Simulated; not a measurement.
Worked example: self-consistent single point of NiPt (R3m, 2 atoms in the cell) in the unnamed code. The cell is a hypothetical ordering, with single layers of Ni and Pt alternating along the threefold axis; the known ordered phase of NiPt is tetragonal.

Computed with LDA (PW92), default PAW files made with PBE (plane waves; the unnamed code).

```
CELL_PARAMETERS angstrom
      1.34683     0.77759     4.20850
     -1.34683     0.77759     4.20850
      0.00000    -1.55519     4.20850
ATOMIC_POSITIONS crystal
  Ni 0.00396 0.00396 0.00396
  Pt 0.50000 0.50000 0.50000
```
Moments meant for the start (each program seeds them in its own way; μB, in the order of the atoms Ni Pt): 2.0 0.0.

Reference input (self-consistent single point, DFT, LDA (PW92), plane waves, default PAW files made with PBE): basis.ecutwfc = 30.9 Ry; kpoints.mp_grid.grid = 14 14 14; hamiltonian.xc = lda; hamiltonian.pseudopotentials = {kind: paw} (the program's default PAW files); magnetization.spin_polarized = true; scf.occupations.method = fermi_dirac; scf.occupations.width = 0.0073 Ry. This run's input differs from it in these lines:

Unnamed-code input:
```diff
@@ -12,3 +12,3 @@
 kpoints:
-  mp_grid: { grid: [14, 14, 14] }
+  mp_grid: { grid: [19, 19, 19] }
 hamiltonian:
@@ -19,3 +19,3 @@
 scf:
-  occupations: { method: fermi_dirac, width: 0.0073 Ry }
+  occupations: { method: fermi_dirac, width: 0.0037 Ry }
 output:
```

Log, with long lists cut:

```
SCF iter   1: F=—  HF=-18017.950598 eV  |F-HF|=—  |Δ(HF+E_count)|=         —  Δρ=1.56e-1 (↑1.17e-1 ↓1.56e-1)  dr2=7.09e0  dr2_m=3.60e0  M=0.683 μB ∫|m|=0.717 μB  β_m=0.30  ethr=3.10e-3  ⟨swp⟩=5.6  Hψ=118420  notcnv=0
Mixer restart at iter 1: flushing history
all-band conjugate gradients solve this SCF's bands
preconditioner: auto → Kerker (q_TF=auto, 2.872 Å⁻¹)
spin=Collinear: Kerker preconditioning applied to the charge; magnetization (m = ρ↑ − ρ↓) channel mixes plain (no charge-response kernel on spin).
   [... lines left out ...]
SCF iter  11: F=—  HF=-18018.389140 eV  |F-HF|=—  |Δ(HF+E_count)|=   8.80e-9  Δρ=2.42e-6 (↑1.36e-6 ↓2.42e-6)  dr2=3.24e-9  dr2_m=1.10e-10  M=0.955 μB ∫|m|=1.025 μB  β_m=0.90  ethr=7.56e-10  ⟨swp⟩=2.0  Hψ=35931  notcnv=0  defer=365
SCF iter  12: F=-18018.389140 eV  HF=-18018.389140 eV  |F-HF|=2.47e-9  |Δ(HF+E_count)|=  3.09e-10  Δρ=2.71e-6 (↑5.88e-7 ↓2.71e-6)  dr2=2.70e-9  dr2_m=3.88e-10  M=0.955 μB ∫|m|=1.025 μB  ethr=8.99e-12  ⟨swp⟩=3.0  Hψ=97446  notcnv=0
SCF 1 converged in 12 iterations: F = -18018.389140 eV  dr2 = 2.70e-9
the search or the solves at the SCF's close seem to have found levels that the self-consistency loop had missed (the run counts 2) …
Magnetization: 0.9554 μB (18.4777 up, 17.5223 down)
Absolute magnetization: 1.0260 μB (∫|ρ↑−ρ↓|, with the PAW one-centre terms)
Spin contamination: 0.0133 ħ² per cell (⟨S²⟩ above its minimum at these occupations)
Per-site moments (μB) at R_I (Å): [(0.7570330672550383, 1.0628230065442266), (0.2261840659987886, 1.0628230065442266)]
Free energy (F): -18018.389140 eV
Internal energy: -18018.362227 eV  (E = F + TS)
E sigma→0 (E₀):  -18018.375684 eV
Entropy (-TS):   -0.026913 eV (-13.456 meV/atom)
   [... lines left out ...]
Fermi energy:    20.411770 eV
   [... lines left out ...]
  atom   2  Pt     0.00000000    -0.00000004     0.48633587
--- Stress (GPa, compression-positive) ---
       -9.775665       0.000000       0.000000
        0.000000      -9.775665       0.000000
        0.000000       0.000000      -9.818916
  P = ⅓ Tr σ = -9.7901 GPa (-97.901 kbar)
  The stress holds the Pulay correction. Without it, at fixed plane waves, as pw.x and ABINIT print it: P = -9.8558 GPa
```

The run converged in 12 iterations. Against the reference run the free energy goes up by 20.8 meV/atom, the pressure hardly changes (-9.69 to -9.79 GPa), the largest force moves little (0.489 to 0.486 eV/Å) and the size of the net moment goes from 0.44 to 0.48 μB/atom.

The starting cell comes from a database of computed structures (which also holds hypothetical and non-ambient phases and stackings), without a prior relaxation at this level. Its lattice was rescaled by up to half a per cent. One atom was moved a little off its site on purpose. With one magnetic atom in the cell only a parallel order is possible. With a pressure of about -10 GPa the cell is away from its equilibrium volume at this level. The unnamed code's pressure includes its estimate of the finite-basis (Pulay) stress.

Cost on one core of a shared machine: roughly 2 min.
